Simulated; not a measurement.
**Dislocation cores: BP (zinc blende), 30 degree partial dipole on the glide set**

Level of theory: PBE (plane waves to 420 eV, PAW).

Two lines of opposite Burgers vector (1.857 Å) along the third cell vector, in a periodic array with alternating signs; 144 atoms, 1 lattice period(s) along the line, lines started 16.712 Å apart from the isotropic elastic field, cell sheared by the plastic strain and held. Neutral cell; one period admits no reconstruction along the line. Start: start 0.1 of the period along x, slip sign +1, 1 period. k-points: Γ-centred 1×1×7 mesh; occupations: Fermi-Dirac, 0.050 eV; spin polarisation not allowed. Spin-orbit coupling is left out.

This is the lowest structure found from a few starts, not a proven ground state.

```
Item                                                                                                                                                  Value
---------------------------------------------------------------------------------------------------------------------------  ------------------------------
energy over the perfect cell per length of line (core and elastic energy of this array, and the fault between the partials)                      0.837 eV/Å
distance between the nearest two lines after relaxation                                                                                              12.8 Å
pressure of the held cell                                                                                                                          0.50 GPa
place of the lines against their start                                                                                                   moved by about 2 Å
number of neighbours within 2.341 Å                                                                                          3 for 2 atoms, 4 for 142 atoms
mean B-P distance (least to greatest)                                                                                              1.968 Å (1.881 to 2.068)
electronic character of the cell                                                                                                bands cross the Fermi level
```
